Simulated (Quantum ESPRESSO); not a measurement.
Troubleshooting Quantum ESPRESSO: a failed run on TiSe2 (P-3m1, 3 atoms in the cell). The aim is a zone-centre phonon calculation with DFT, LDA (PZ), plane waves, GBRV 1.5 ultrasoft (LDA) pseudopotentials.

The self-consistent step had converged with these keywords: prefix = scf; ecutwfc = 50 Ry; ecutrho = 400 Ry; occupations = smearing; smearing = fd; degauss = 0.0099958 Ry; potentials = {Ti: ti_lda_v1.4.uspp.F.UPF, Se: se_lda_v1.uspp.F.UPF}; K_POINTS = automatic 12 12 6 0 0 0; conv_thr = 1e-10 Ry. The next shown step is ph.x.

Input:

```fortran
phonons at the zone centre
&INPUTPH
    prefix = 'scf',
    outdir = './work',
    tr2_ph = 1.0d-14,
    fildyn = 'dyn.G',
    niter_ph = 3,
/
0.0 0.0 0.0
```

Output (repeated stretches shortened):

```
     Representation #   1 mode #   1

     Self-consistent Calculation

      iter #   1   av.it.:   7.2
      thresh= 1.000E-02 alpha_mix =  0.700 |ddv_scf|^2 =  3.628E-05

      iter #   2   av.it.:  16.3
      thresh= 6.023E-04 alpha_mix =  0.700 |ddv_scf|^2 =  7.947E-04

      iter #   3   av.it.:  12.0
      thresh= 2.819E-03 alpha_mix =  0.700 |ddv_scf|^2 =  1.818E-05
     End of self-consistent calculation

     No convergence has been achieved
   JOB DONE.
STOP 1
```

Problem. Find the mistake and give the fix.

Solution. The fault is an iteration limit that is too low. The loop is cut before its threshold is met, so whatever is printed at the end is not self-consistent. To fix it, raise the limit, or leave it to the default. The run ended unconverged in one of its stages.

On the sound input: the starting cell comes from a database of computed structures (which also holds hypothetical and non-ambient phases and stackings), without a prior relaxation at this level. Its lattice was rescaled by a random factor within 2.5 % of one. Spin polarisation is off, so a magnetic state, if there is one, cannot be reached. With a pressure of about -7 GPa the cell is away from its equilibrium volume at this level.
